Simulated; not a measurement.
Step 1 of the relaxation of C on the N site in wurtzite AlN, charge 0: positions (Å) and forces (eV/Å). Method: PBE, PAW (plane waves to 420 eV). 2×2×2 shifted k-points, spin-polarised from a moment of 1 μB. The relaxation began from the geometry relaxed at the charge before, with small random moves. Other starts of this defect can end lower.

```
96
Lattice="9.3908 0.0000 0.0000 0.0000 10.8435 0.0000 0.0000 0.0000 10.0363" Properties=species:S:1:pos:R:3:forces:R:3 pbc="T T T"
Al     0.0278     1.7866     4.9286   -0.3568    0.5948    0.7247
Al    -0.0034     3.6468     2.5241   -0.2054    1.1262    0.0664
Al     1.5787     0.8834     2.4745    0.9878   -0.3240    0.2028
Al     1.5696     4.5294     5.0035    0.2442    0.1736    0.0710
C      0.0179     1.8400     1.9335   -0.3451   -0.0616    0.8517
N     -0.0102     3.6857     4.4316    0.2588   -1.1853   -0.0216
N      1.6202     0.8681     4.4554   -0.7753    0.5414   -0.9909
N      1.5674     4.5695     1.9344   -0.0937   -0.7523   -0.5637
Al     0.0317     1.8014    10.0573   -0.6017   -0.2822   -1.8395
Al    -0.0050     3.6113     7.4907    0.0622    0.0275   -0.5248
Al     1.5570     0.9038     7.4923    0.0804    0.0375   -0.3517
Al     1.5247     4.5259    10.0451    0.7454    0.0439   -0.2109
N     -0.0021     1.8064     6.8860    0.0976    0.0365   -0.1101
N     -0.0313     3.6436     9.3796    0.7474   -0.7581    0.8826
N      1.5540     0.8757     9.3711    0.2508    0.4168    0.8335
N      1.5785     4.5233     6.9153   -0.2434   -0.1031    0.1169
Al     0.0051     7.2353     5.0085   -0.0770   -0.0418   -0.1298
Al    -0.0195     9.0751     2.4680    0.3917   -0.6916    0.4411
Al     1.5717     6.3340     2.4968   -0.0635    0.5710    0.2870
Al     1.5678     9.9398     5.0113    0.0628   -0.7667    0.0588
N      0.0027     7.2442     1.9057   -0.0570   -0.0055   -0.0112
N      0.0055     9.0410     4.4101   -0.0855    0.2016   -0.2150
N      1.5695     6.3318     4.4171   -0.0062    0.0789   -0.0415
N      1.5644     9.9263     1.8786    0.2894    0.1186    0.2381
Al    -0.0003     7.2400    10.0299   -0.0291   -0.0641   -0.0039
Al    -0.0009     9.0329     7.5179   -0.0042   -0.0541   -0.0270
Al     1.5632     6.3280     7.5165    0.0771    0.0003   -0.0582
Al     1.5929     9.9337    10.0138   -0.4526   -0.1019   -0.0836
N     -0.0027     7.2280     6.9181    0.0672    0.0187    0.0992
N      0.0055     9.0410     9.4347    0.1744    0.0404   -0.1210
N      1.5658     6.3288     9.4267   -0.1433   -0.0087    0.1296
N      1.5692     9.9306     6.9157   -0.1364    0.1230    0.0955
Al     3.1299     1.8028     5.0098    0.5959    0.4394    0.1875
Al     3.1106     3.5735     2.4741    0.2503    0.7641    0.2638
Al     4.6962     0.8976     2.4968   -0.2127   -0.1518    0.1894
Al     4.6940     4.5077     5.0074    0.0661    0.1382   -0.0557
N      3.1455     1.7985     1.8670   -0.0388   -0.3563    0.4992
N      3.1336     3.6180     4.4095   -0.2642   -0.3895   -0.2198
N      4.6951     0.9062     4.4158    0.0060    0.0092   -0.1313
N      4.6927     4.5105     1.9036   -0.2091   -0.2064   -0.0366
Al     3.1412     1.7706    10.0266   -0.2294    0.5860   -0.6058
Al     3.1319     3.6144     7.5261   -0.0090    0.1242   -0.0576
Al     4.6931     0.9119     7.5190    0.0676   -0.1600   -0.1007
Al     4.6948     4.5162    10.0308    0.0476   -0.0283   -0.1198
N      3.1386     1.8191     6.9208   -0.2108   -0.2032    0.0326
N      3.1264     3.6169     9.4301   -0.3611   -0.2446    0.3535
N      4.6998     0.8999     9.4272   -0.0504   -0.1340    0.0235
N      4.6935     4.5141     6.9198   -0.0070   -0.0140    0.0542
Al     3.1323     7.2272     5.0159    0.0714   -0.0522   -0.1053
Al     3.1324     9.0328     2.4997   -0.0181   -0.1039    0.0380
Al     4.6963     6.3122     2.4941   -0.0270    0.0582    0.1816
Al     4.6958     9.9448     5.0044   -0.0304   -0.1316    0.1362
N      3.1385     7.2306     1.9019   -0.0214    0.0199    0.0519
N      3.1323     9.0307     4.4163   -0.0110    0.1217   -0.0901
N      4.6963     6.3154     4.4175   -0.0622    0.0478   -0.0840
N      4.6942     9.9408     1.9061   -0.0427   -0.0155   -0.0290
Al     3.1295     7.2276    10.0346    0.0823   -0.0430   -0.1424
Al     3.1276     9.0423     7.5194    0.1936   -0.2126   -0.0718
Al     4.6938     6.3182     7.5178    0.0750    0.0888    0.0396
Al     4.7007     9.9402    10.0285    0.0789   -0.1549   -0.0874
N      3.1351     7.2260     6.9215   -0.0985    0.1246    0.1448
N      3.1329     9.0389     9.4333    0.1584   -0.1159   -0.0724
N      4.6959     6.3259     9.4365   -0.0867   -0.0505   -0.0406
N      4.6918     9.9436     6.9265    0.0422    0.0809   -0.0911
Al     6.2597     1.8106     5.0071   -0.1970    0.1918    0.1104
Al     6.2651     3.6107     2.4543   -0.1805   -0.0123    0.5386
Al     7.8035     0.9231     2.4814   -0.3770   -0.8901    0.3002
Al     7.8211     4.5291     5.0038   -0.3750    0.2884    0.1603
N      6.2402     1.7668     1.9154    0.0701    0.6303   -0.3271
N      6.2629     3.6174     4.4142    0.0995   -0.1989   -0.3643
N      7.8107     0.8673     4.4668    0.3989    0.7118   -0.9675
N      7.7887     4.5779     1.9042    0.6524   -0.8105   -0.2240
Al     6.2738     1.7641    10.0281   -0.3394    0.7949   -0.1457
Al     6.2560     3.6141     7.5214    0.0156    0.1000    0.0450
Al     7.8327     0.9018     7.4914   -0.1495   -0.0026   -0.2478
Al     7.8667     4.5330    10.0224   -1.2454    0.1341    0.0962
N      6.2521     1.8176     6.9231    0.1564   -0.1899   -0.0671
N      6.2666     3.6150     9.4308    0.1665   -0.2580    0.3394
N      7.7859     0.8765     9.3861    1.0311    0.5266    0.5526
N      7.8135     4.5291     6.9222    0.1473   -0.2143   -0.0325
Al     6.2568     7.2237     5.0103   -0.0497    0.0419    0.0738
Al     6.2570     9.0313     2.4950   -0.0178   -0.0926   -0.0118
Al     7.8215     6.3336     2.5005    0.0286    0.5377    0.1473
Al     7.8212     9.9321     5.0046    0.0405   -0.6250    0.1826
N      6.2537     7.2256     1.9094   -0.0159    0.1255   -0.1012
N      6.2535     9.0313     4.4113    0.0709    0.1085   -0.0609
N      7.8197     6.3415     4.4150    0.1392   -0.0984   -0.0031
N      7.8235     9.9212     1.8740   -0.3832    0.5625    0.4861
Al     6.2555     7.2306    10.0287    0.0675    0.0286   -0.0169
Al     6.2618     9.0416     7.5249   -0.1530   -0.2150   -0.0595
Al     7.8270     6.3202     7.5214   -0.1000    0.2360   -0.0799
Al     7.8594     9.9637    10.0313   -0.6422   -0.6713   -0.4401
N      6.2604     7.2249     6.9280   -0.0248    0.0833   -0.0345
N      6.2557     9.0355     9.4267    0.2866    0.1315    0.2358
N      7.8240     6.3332     9.4274    0.1642    0.0470    0.0733
N      7.8224     9.9243     6.9190    0.1096    0.2141   -0.0061
```

The cell's energy here lies 0.71 eV above the relaxed end, reached after 33 steps.
